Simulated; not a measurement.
Band offset of GaAs/BeTe (110) on BeTe by the potential line-up, from a (110) superlattice of 7 layers of GaAs and 7 of BeTe (both in the zinc blende type), in-plane lattice that of BeTe; the cell holds Ga7As7Be7Te7. Offsets are the edge of BeTe less that of GaAs.

Levels used, each named beside its values: PBE (plane waves to 420 eV, PAW); HSE06 (plane waves to 420 eV, PAW). Geometries and values that name no level are of the first. Scalar-relativistic, without spin–orbit coupling; with elements this heavy it can move edges by tenths of an eV. Its k-point mesh 8×6×1, Fermi–Dirac width 0.01 eV. HSE06 ran on meshes of its own (5×4×5); its edges and gaps are taken over the mesh and over extra points off it, mostly where PBE has its edges.

| quantity (eV) | GaAs | BeTe |
|---|---|---|
| valence edge over the bulk's mean potential (HSE06) | 1.391 | 0.481 |
| conduction edge over the same (HSE06) | 2.506 | 3.182 |

In the superlattice the mean electrostatic potential energy in BeTe lies +0.430 eV against that in GaAs (PBE).

Task: Work out the offsets and the type of alignment.

Result: Valence: 0.481 − (1.391) + (+0.430) = -0.48 eV. Conduction: 3.182 − (2.506) + (+0.430) = +1.11 eV. The junction is type I (straddling).
